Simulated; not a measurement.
## HfS3, response to strain

Consider HfS$_{3}$ (space group P2_1/m, No. 11; a cell from a computed database, its experimental status unchecked; layered, stacked along the Cartesian z axis).

```yaml
crystal:
  lattice:
    - [5.05358, 0.00000, 0.00000]
    - [0.00000, 3.57993, 0.00000]
    - [-1.10334, 0.00000, 8.83217]
  atoms:
    - { symbol: Hf, position: [0.28394, 0.75000, 0.65643] }
    - { symbol: Hf, position: [0.71606, 0.25000, 0.34357] }
    - { symbol: S, position: [0.88137, 0.75000, 0.16599] }
    - { symbol: S, position: [0.11863, 0.25000, 0.83401] }
    - { symbol: S, position: [0.23785, 0.25000, 0.44543] }
    - { symbol: S, position: [0.76215, 0.75000, 0.55457] }
    - { symbol: S, position: [0.53246, 0.25000, 0.82987] }
    - { symbol: S, position: [0.46754, 0.75000, 0.17013] }
```

Cartesian axes are those of the cell as printed.

Strains are applied to the cell and any free atomic positions relax; under biaxial strain the out-of-plane vector relaxes too.

The values are results of DFT with PBE-D3(BJ), PAW potentials and a 420 eV plane-wave cutoff, without spin-orbit coupling, not measurements.

Notes on the quantities. energy relative to the base: free energy F.

```tsv
change	band gap	smallest direct gap	energy relative to the base	shortest interatomic distance	gap character
base	1.03 eV	1.15 eV	0 meV/atom	2.096 Å	indirect, Y₂–Γ (60 % along) → B
biaxial strain −4.99 %, plane normal [001], relaxed out of plane	0.23 eV	0.34 eV	–	2.103 Å	–
isotropic strain −2.90 %	0.54 eV	0.78 eV	+26 meV/atom	2.100 Å	indirect, k = (0.143, 0, 0) in the run's primitive reciprocal basis → Y₂
uniaxial strain ε_xx = −0.69 %	1.01 eV	1.12 eV	+0.4 meV/atom	2.096 Å	indirect, Y₂–Γ (60 % along) → B
tensor shear ε_xz = −2.12 %	1.02 eV	1.12 eV	+1.2 meV/atom	2.097 Å	indirect, Y₂–Γ (60 % along) → B
```

Spin-orbit coupling, missing from the scalar runs, can matter with Hf. Stability against distortions was not tested. A zero or small gap of HfS3 under biaxial strain −4.99 %, plane normal [001], relaxed out of plane can be the functional's error rather than a property of the material.
